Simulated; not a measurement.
Volume per atom of GeTe (model structure, started from the alpha GeTe type, R3m, No. 160, 2 atoms in the cell) at several levels of theory

No measured value is used here.

| level (code) | value (Å³/atom) |
|---|---|
| PBE | 28.14 |
| PBEsol | 26.13 |
| PBE-D3(BJ) | 28.41 |
| r²SCAN | 27.97 |

PBE-D3(BJ): a distance lies near a switch of the dispersion term, which can move the cell. The program's density-functional and Hartree–Fock values are scalar-relativistic unless marked +SOC, with PAW data made under PBE.

A model structure was made by putting elements into a prototype or built by hand; it is no filed structure, need not be a known phase, and can be a saddle point held by its symmetry.

The program is a code for electronic structure.
